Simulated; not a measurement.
Effect of Te → Pb on MoTe2

Consider MoTe2 in the 2H-MoS2 type structure (space group P6_3/mmc, No. 194; a = 3.497 Å, c = 13.696 Å; layered, stacked along the Cartesian z axis).

One thing is altered: full substitution Te → Pb; the structure is relaxed again.

Method: DFT with PBE-D3(BJ), PAW potentials and a 420 eV plane-wave cutoff, no SOC. Settings: 17×17×3 k-points, 0.05 eV Fermi–Dirac smearing, for the changed cell.

```tsv
quantity	base	changed	shift
volume per atom	24.17 Å³	24.08 Å³	-0.085 Å³
density	8.04 g/cm³	11.73 g/cm³	+3.69 g/cm³
lattice parameter a	3.497 Å	3.166 Å	-0.3302 Å
c/a ratio	3.917	5.256	+1.339
shortest interatomic distance	2.716 Å	3.021 Å	+0.3044 Å
band gap	0.60 eV	zero	–
```

With Te present, leaving out spin-orbit coupling can change the band edges. No phonon test of stability was made. As relaxed here, MoPb2 is a hypothetical phase, not in the database extracts checked. The final runs are not spin-polarised. MoPb2 changed shape or symmetry markedly on relaxing and may have left the parent's structure type. MoPb2 has a high density of states at the Fermi level and may be magnetic at this level. The program warned that a D3 coordination switch lies within reach, so dispersion energies are less smooth here.
